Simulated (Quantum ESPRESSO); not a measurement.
Quantum ESPRESSO is run on AlO2 (Pnma, 12 atoms in the cell), and the run fails. The aim is a self-consistent single point with DFT, PBEsol, plane waves, GBRV 1.5 ultrasoft (PBESOL) pseudopotentials.

This input was run:

```fortran
&control
   calculation = 'scf',
   prefix = 'run',
   outdir = './tmp',
   pseudo_dir = './',
   tprnfor = .true.,
   tstress = .true.,
/
&system
   ibrav = 0,
   nat = 12,
   ntyp = 2,
   ecutwfc = 40,
   ecutrho = 200,
   occupations = 'smearing',
   smearing = 'fermi-dirac',
   degauss = 0.0073499,
   nbnd = 30,
/
&electrons
   conv_thr = 1.0d-10,
   mixing_beta = 0.3,
/
ATOMIC_SPECIES
Al    26.9815  al_pbesol_v1.uspp.F.UPF
O     15.9990  o_pbesol_v1.2.uspp.F.UPF
ATOMIC_POSITIONS angstrom
Al    6.23731485    0.73636800    2.69117609
Al    3.18333015    2.20910400    2.15325091
Al    7.89365265    2.20910400    0.26896259
Al    1.52699235    0.73636800    4.57546441
O     5.03768991    2.20910400    1.68368060
O     4.38295509    0.73636800    3.16074640
O     9.09327759    0.73636800    4.10589410
O     0.32736741    2.20910400    0.73853290
O     2.12567434    2.20910400    3.64567354
O     7.29497066    0.73636800    1.19875346
O     2.58464816    0.73636800    1.22346004
O     6.83599684    2.20910400    3.62096696
K_POINTS automatic
2 8 5  0 0 0
CELL_PARAMETERS angstrom
   9.42064500     0.00000000     0.00000000
   0.00000000     2.94547200     0.00000000
   0.00000000     0.00000000     4.84442700
```

Log, with long lists cut:

```
     Self-consistent Calculation

     iteration #  1     ecut=    40.00 Ry     beta= 0.30

 %%%%%%%%%%%%%%%%%%%%%%%%%%%%%%%%%%%%%%%%%%%%%%%%%%%%%%%%%%%%%%%%%%%%%%%%%%%%%%
     Error in routine efermig (1):
     internal error, cannot bracket Ef
 %%%%%%%%%%%%%%%%%%%%%%%%%%%%%%%%%%%%%%%%%%%%%%%%%%%%%%%%%%%%%%%%%%%%%%%%%%%%%%

     stopping ...
```

**Question.** From the messages shown, name the fault and mend the input.

**Answer.** The fault is too few bands; here the program stops on it instead of giving results. To fix it, raise the band count or leave it to the default. The program stopped with an error at about iteration 1.

An input that runs soundly differs in these lines (not the only fix; some lines may just follow from the change or write a value another way):
```diff
-   nbnd = 30,
```

With that input, the run converged in 17 iterations: free energy E − TS -3879.5103 eV; Fermi level (on the code's own zero) 3.82 eV; pressure -8.05 GPa; largest force (vector length) 0.521 eV/Å (DFT, PBEsol, plane waves, GBRV 1.5 ultrasoft (PBESOL) pseudopotentials).

On the sound input: the starting cell comes from a database of computed structures (which also holds hypothetical and non-ambient phases and stackings), without a prior relaxation at this level. Its lattice was rescaled by a random factor within 2.5 % of one. With a pressure of about -8 GPa the cell is away from its equilibrium volume at this level. The run is without spin polarisation, though each AlO2 unit has an odd number of electrons: a magnetic state, not tried here, may lie lower and may have a gap. The run gives no clean gap (levels at the Fermi energy touch, overlap or are partly filled at this smearing), which alone does not show that the compound is a metal. Without a gap this mesh is coarse (it stands for a supercell whose shortest vector is 19 Å).
